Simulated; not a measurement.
Starting geometry of a relaxation of a model of amorphous Ga₂₀La₈S₄₂, as a machine-learned potential (CHGNet) left it. It is a model cell: composition and starting density were chosen by hand, and all elements were melted together.

```yaml
crystal:
  lattice:
    - [12.44947, 0.00000, 0.00000]
    - [0.00000, 12.44947, 0.00000]
    - [0.00000, 0.00000, 12.44947]
  atoms:
    - { symbol: Ga, position: [0.56197, 0.17970, 0.75152] }
    - { symbol: Ga, position: [0.14804, 0.50746, 0.95431] }
    - { symbol: Ga, position: [0.37900, 0.95699, 0.36085] }
    - { symbol: Ga, position: [0.93544, 0.15155, 0.31917] }
    - { symbol: Ga, position: [0.34238, 0.98285, 0.09469] }
    - { symbol: Ga, position: [0.93094, 0.87094, 0.37273] }
    - { symbol: Ga, position: [0.57919, 0.41745, 0.63410] }
    - { symbol: Ga, position: [0.88871, 0.02324, 0.89023] }
    - { symbol: Ga, position: [0.64836, 0.90154, 0.76275] }
    - { symbol: Ga, position: [0.05724, 0.23483, 0.77403] }
    - { symbol: Ga, position: [0.51715, 0.94746, 0.55330] }
    - { symbol: Ga, position: [0.19102, 0.01490, 0.87117] }
    - { symbol: Ga, position: [0.62615, 0.00106, 0.00252] }
    - { symbol: Ga, position: [0.21849, 0.19966, 0.24339] }
    - { symbol: Ga, position: [0.94959, 0.57242, 0.14052] }
    - { symbol: Ga, position: [0.76560, 0.36544, 0.36931] }
    - { symbol: Ga, position: [0.48157, 0.70463, 0.53864] }
    - { symbol: Ga, position: [0.86858, 0.84517, 0.14233] }
    - { symbol: Ga, position: [0.35962, 0.41103, 0.03908] }
    - { symbol: Ga, position: [0.86168, 0.43206, 0.66407] }
    - { symbol: La, position: [0.27611, 0.47344, 0.70015] }
    - { symbol: La, position: [0.51949, 0.22440, 0.29413] }
    - { symbol: La, position: [0.96521, 0.76769, 0.72801] }
    - { symbol: La, position: [0.03372, 0.49131, 0.42605] }
    - { symbol: La, position: [0.14717, 0.77082, 0.05594] }
    - { symbol: La, position: [0.76441, 0.34109, 0.99714] }
    - { symbol: La, position: [0.32780, 0.58418, 0.29593] }
    - { symbol: La, position: [0.74304, 0.65250, 0.45519] }
    - { symbol: S, position: [0.49305, 0.01071, 0.72586] }
    - { symbol: S, position: [0.98754, 0.43957, 0.02133] }
    - { symbol: S, position: [0.48256, 0.57642, 0.67115] }
    - { symbol: S, position: [0.76978, 0.81630, 0.29220] }
    - { symbol: S, position: [0.33545, 0.35188, 0.21385] }
    - { symbol: S, position: [0.93003, 0.20236, 0.89813] }
    - { symbol: S, position: [0.61304, 0.83842, 0.92482] }
    - { symbol: S, position: [0.63351, 0.17053, 0.91685] }
    - { symbol: S, position: [0.82319, 0.95481, 0.73348] }
    - { symbol: S, position: [0.96653, 0.73328, 0.49435] }
    - { symbol: S, position: [0.80740, 0.00144, 0.05574] }
    - { symbol: S, position: [0.93062, 0.03513, 0.45175] }
    - { symbol: S, position: [0.04739, 0.40107, 0.69716] }
    - { symbol: S, position: [0.77771, 0.22535, 0.24795] }
    - { symbol: S, position: [0.90230, 0.70814, 0.02336] }
    - { symbol: S, position: [0.10010, 0.61210, 0.23782] }
    - { symbol: S, position: [0.24490, 0.35537, 0.90626] }
    - { symbol: S, position: [0.03175, 0.88986, 0.21824] }
    - { symbol: S, position: [0.13548, 0.63987, 0.82766] }
    - { symbol: S, position: [0.31317, 0.89607, 0.93341] }
    - { symbol: S, position: [0.06263, 0.28277, 0.30359] }
    - { symbol: S, position: [0.53716, 0.42568, 0.98694] }
    - { symbol: S, position: [0.32569, 0.84512, 0.22486] }
    - { symbol: S, position: [0.59876, 0.38848, 0.44860] }
    - { symbol: S, position: [0.55777, 0.01055, 0.38913] }
    - { symbol: S, position: [0.59736, 0.39260, 0.14240] }
    - { symbol: S, position: [0.29661, 0.58596, 0.05833] }
    - { symbol: S, position: [0.87988, 0.33591, 0.50655] }
    - { symbol: S, position: [0.35860, 0.84910, 0.52203] }
    - { symbol: S, position: [0.71469, 0.36431, 0.75262] }
    - { symbol: S, position: [0.52642, 0.65122, 0.37213] }
    - { symbol: S, position: [0.44488, 0.29812, 0.68201] }
    - { symbol: S, position: [0.18141, 0.11651, 0.72522] }
    - { symbol: S, position: [0.82109, 0.60767, 0.67306] }
    - { symbol: S, position: [0.25967, 0.43780, 0.47084] }
    - { symbol: S, position: [0.50597, 0.05880, 0.12886] }
    - { symbol: S, position: [0.22075, 0.59853, 0.51172] }
    - { symbol: S, position: [0.31175, 0.12734, 0.38412] }
    - { symbol: S, position: [0.83380, 0.52253, 0.28506] }
    - { symbol: S, position: [0.63713, 0.80813, 0.59475] }
    - { symbol: S, position: [0.03838, 0.91346, 0.89867] }
    - { symbol: S, position: [0.20597, 0.10557, 0.09025] }
```

Calculation: PBE-D3(BJ), scalar-relativistic without spin-orbit coupling (plane waves to 420 eV, PAW). Sampling: one k-point at (1/4, 1/4, 1/4); Fermi-Dirac width 0.05 eV; no spin polarisation. The cell may change its volume and shape.

Cut-offs for bonds: Ga-Ga 2.93 Å, Ga-La 4.06 Å, Ga-S 2.70 Å, La-La 5.12 Å, La-S 3.40 Å, S-S 2.39 Å.

### Question
What does the relaxation do?

### Answer
The energy falls by 123 meV/atom in 64 steps, and the largest force component goes from 0.67 to 0.025 eV/Å. The calculation finished and met its thresholds. The volume changes by -13.8 %, to 1662.4 Å³ (the energy change holds a step of up to some meV/atom where a fresh plane-wave basis is taken at the new cell). Stress components of up to 0.0 GPa stay. Mean coordination at one set of cut-offs (metal atoms count anions alone where O, N, F or Cl are present): Ga 4.80 to 5.50, La 11.12 to 14.12, S 3.17 to 3.36.

### Question
Which 6 atoms move most, and how (Å, apart from the cell's own change and a common shift)?

### Answer

| atom | dx | dy | dz |
|---|---|---|---|
| La26 | -2.02 | 2.12 | -1.21 |
| S30 | -1.36 | 0.41 | -1.60 |
| S50 | -1.07 | -1.04 | -1.34 |
| Ga16 | -0.35 | 0.29 | -1.34 |
| S60 | -0.05 | -0.56 | -1.24 |
| Ga10 | -0.11 | -0.72 | -1.08 |
